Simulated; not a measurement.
A self-consistent single point of BaCuSb (P6_3/mmc, 6 atoms in the cell) with the unnamed code

Method of the run: LDA (PW92), default PAW files made with PBE (plane waves; the unnamed code).

This input was run:

Unnamed-code input:
```yaml
# BaCuSb
crystal:
  lattice:
    - [4.57710900, 0.00000000, 0.00000000]
    - [-2.28855500, 3.96389300, 0.00000000]
    - [0.00000000, 0.00000000, 9.58176000]
  atoms:
    - { symbol: Ba, position_ang: [0.00000000, 0.00000000, 4.79088000] }
    - { symbol: Ba, position_ang: [0.00000000, 0.00000000, 0.00000000] }
    - { symbol: Cu, position_ang: [2.28855662, 1.32129635, 7.18632000] }
    - { symbol: Cu, position_ang: [-0.00000262, 2.64259665, 2.39544000] }
    - { symbol: Sb, position_ang: [-0.00000262, 2.64259665, 7.18632000] }
    - { symbol: Sb, position_ang: [2.28855662, 1.32129635, 2.39544000] }
basis:
  ecutwfc: 420.0
kpoints:
  mp_grid: { grid: [8, 8, 4] }
hamiltonian:
  xc: lda
  pseudopotentials: { kind: paw }
scf:
  occupations: { method: gaussian, width: 0.1 }
output:
  forces: true
  eigenvalues: true
  stress: true
```

Output (repeated stretches shortened):

```
WARN the atoms were moved onto the symmetric positions of the space group found under crystal.symmetry.tolerance 1.0e-5 (fractional …
WARN dft: RAYON_NUM_THREADS=1 ignored (pool sized by the plan → 1); use --threads N
Pseudopotentials: kind: paw
Pseudopotential: Ba, paw, valence charge 10
Pseudopotential: Cu, paw, valence charge 19
Pseudopotential: Sb, paw, valence charge 15
Crystal: 6 atoms, lattice volume = 173.844 Å³
Basis set: ecut = 420 eV, 3423 PW (Γ)
Bands: 53, of which v1, the nominal top of the filled ones, is band 44 counted from 1 (43 counted from 0)
Symmetry: 24 space group operations
Space group: P63/mmc (ITA 194), of the structure as read, at distance tolerance 5.6e-5 Å
k-points: 30 of 256
PAW frozen core: Ba, regenerated for the run's functional, and the local potential with it
PAW frozen core: Cu, regenerated for the run's functional, and the local potential with it
PAW frozen core: Sb, regenerated for the run's functional, and the local potential with it
Initial density: superposition of atomic densities (neutral atoms: chi_scale 0, normalization atom), corrected by the library's trained network
Initial wavefunctions: pseudopotential atomic-orbital guess
Eigensolver: davidson
Functional: x = slater, c = lda
SCF iter   1: F=—  HF=-37346.418685 eV  |F-HF|=—  |Δ(HF+E_count)|=         —  Δρ=7.23e-3  dr2=4.01e-2  ethr=1.77e-3  ⟨swp⟩=9.9  Hψ=7906  notcnv=0  defer=3
all-band conjugate gradients solve this SCF's bands
preconditioner: auto → Resta (q_TF=auto, 2.436 Å⁻¹)
SCF iter   2: F=—  HF=-37346.408640 eV  |F-HF|=—  |Δ(HF+E_count)|=   1.00e-2  Δρ=2.67e-3  dr2=1.26e-2  ethr=4.56e-5  ⟨swp⟩=2.1  Hψ=3212  notcnv=0  defer=6
SCF iter   3: F=—  HF=-37346.406319 eV  |F-HF|=—  |Δ(HF+E_count)|=   2.32e-3  Δρ=1.62e-3  dr2=3.52e-3  ethr=1.44e-5  ⟨swp⟩=2.0  Hψ=2356  notcnv=0  defer=6
SCF iter   4: F=—  HF=-37346.405318 eV  |F-HF|=—  |Δ(HF+E_count)|=   1.00e-3  Δρ=2.33e-4  dr2=2.00e-4  ethr=4.00e-6  ⟨swp⟩=2.0  Hψ=2661  notcnv=0  defer=6
SCF iter   5: F=—  HF=-37346.405273 eV  |F-HF|=—  |Δ(HF+E_count)|=   4.52e-5  Δρ=7.82e-5  dr2=1.65e-5  ethr=2.27e-7  ⟨swp⟩=2.0  Hψ=2518  notcnv=0  defer=6
SCF iter   6: F=—  HF=-37346.405399 eV  |F-HF|=—  |Δ(HF+E_count)|=   1.26e-4  Δρ=1.81e-5  dr2=5.87e-7  ethr=1.87e-8  ⟨swp⟩=2.0  Hψ=2635  notcnv=0  defer=6
SCF iter   7: F=-37346.405399 eV  HF=-37346.405399 eV  |F-HF|=1.36e-8  |Δ(HF+E_count)|=   8.07e-8  Δρ=2.49e-6  dr2=1.81e-8  ethr=1.14e-10  ⟨swp⟩=11.4  Hψ=8819  notcnv=0
SCF 1 converged in 7 iterations: F = -37346.405399 eV  dr2 = 1.81e-8
SCF converged after 7 iterations
Free energy (F): -37346.405399 eV
Harris-Foulkes:  -37346.405399 eV  (|F-HF|=1.36e-8)
Internal energy: -37346.403210 eV  (E = F + TS)
E sigma→0 (E₀):  -37346.404304 eV
Entropy (-TS):   -0.002188 eV (-0.365 meV/atom)
Fermi energy:    9.775499 eV
--- Per-component energies (eV) ---
  E_band       = -1382.255638
  E_kinetic    = 1358.503559
  E_local      = -16158.368600  (includes V_loc(G=0)·N_el)
  E_nonlocal   = 1651.920286
  E_hartree    = 7228.271679
  E_xc         = -787.028055
  E_vxc        = -696.719767  (∫ρ·V_xc dr)
  E_paw        = -22166.994484  (= ΣΔE_a)
  E_vpaw       = -1994.129477  (= ΣTr[D̂ρ^β])
  E_aug_tail   = 0.000411  (compensation charges beyond the density's cutoff)
  E_ewald      = -8475.290005
  E_core_change = 2.581998  (= ΣΔE_core)
  E_smearing   = -0.002188  (= −TS)
  E_closure    = -0.000000  (closes the sum)
  Σ components = -37346.405399   (vs F -37346.405399, Δ=0.00e0)
--- Forces (eV/Å), atoms counted from 1 ---
  atom   1  Ba     0.00000000     0.00000000     0.00000000
   [... zero for the other atoms too ...]
  max |Σ_I F_I| component: 7.40e-17 eV/Å
--- Stress (GPa, compression-positive) ---
       -3.548316       0.000000       0.000000
       -0.000000      -3.548316       0.000000
        0.000000       0.000000      -2.848350
  P = ⅓ Tr σ = -3.3150 GPa (-33.150 kbar)
  The stress holds the Pulay correction. Without it, at fixed plane waves, as pw.x and ABINIT print it: P = -3.3414 GPa
--- Band table (eV; the first three rows and the last of 30) ---
  k-point 0: bands = ["-102.0038", "-102.0038", "-59.8473", "-59.8473", "-59.8210", "-59.8210", "-59.8210", "-59.8210", "-18.5025", "-18.5025", "-18.5024", "-18.5024", "-18.4748", "-18.4748", "-18.4748", "-18.4748", "-18.4721", "-18.4698", [...]
  k-point 1: bands = ["-102.0038", "-102.0038", "-59.8473", "-59.8473", "-59.8210", "-59.8210", "-59.8210", "-59.8210", "-18.5025", "-18.5025", "-18.5024", "-18.5024", "-18.4748", "-18.4748", "-18.4748", "-18.4748", "-18.4718", "-18.4702", [...]
  k-point 2: bands = ["-102.0038", "-102.0038", "-59.8473", "-59.8473", "-59.8210", "-59.8210", "-59.8210", "-59.8210", "-18.5024", "-18.5024", "-18.5024", "-18.5024", "-18.4748", "-18.4748", "-18.4748", "-18.4748", "-18.4709", "-18.4709", [...]
  k-point 29: bands = ["-102.0038", "-102.0038", "-59.8473", "-59.8473", "-59.8210", "-59.8210", "-59.8210", "-59.8210", "-18.5072", "-18.5072", "-18.5017", "-18.5017", "-18.4855", "-18.4855", "-18.4754", "-18.4754", "-18.4680", "-18.4680", [...]
```

The run converged in 7 iterations.

The starting cell comes from a database of computed structures (which also holds hypothetical and non-ambient phases and stackings), without a prior relaxation at this level. Its lattice was rescaled by up to half a per cent. Spin-orbit coupling is off. Spin polarisation is off. With a pressure of about -3 GPa the cell is away from its equilibrium volume at this level. The unnamed code's pressure includes its estimate of the finite-basis (Pulay) stress. The run gives no clean gap (levels at the Fermi energy touch, overlap or are partly filled at this smearing), which alone does not show that the compound is a metal.
